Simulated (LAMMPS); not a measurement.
Atomistic model of a symmetric tilt boundary about [1-10] in Au (fcc), boundary plane (556) of one grain on (-5-56) of the other.

Model: classical force field (static), pair style eam, the elements' _u3.eam files (universal-3 set of Foiles, Baskes and Daw) (LAMMPS).

Starting crystal:

```cif
data_Au4
_chemical_formula_sum 'Au4'
_space_group_name_H-M_alt 'Fm-3m'
_space_group_IT_number 225
_space_group_name_Hall '-F 4 2 3'
_cell_length_a 4.08000
_cell_length_b 4.08000
_cell_length_c 4.08000
_cell_angle_alpha 90.000
_cell_angle_beta 90.000
_cell_angle_gamma 90.000
loop_
_atom_site_label
_atom_site_type_symbol
_atom_site_symmetry_multiplicity
_atom_site_Wyckoff_symbol
_atom_site_fract_x
_atom_site_fract_y
_atom_site_fract_z
_atom_site_occupancy
Au1 Au 4 a 0.00000 0.00000 0.00000 1
```

Estimate the excess volume, the boundary energy (lowest found), the largest excess energy of an atom for this model.

excess volume: -0.10 Å; boundary energy (lowest found): 0.238 J/m²; largest excess energy of an atom: 0.11 eV.

Caution: the lowest energy was reached by 1 of 60 starts, so a lower structure may have been missed.
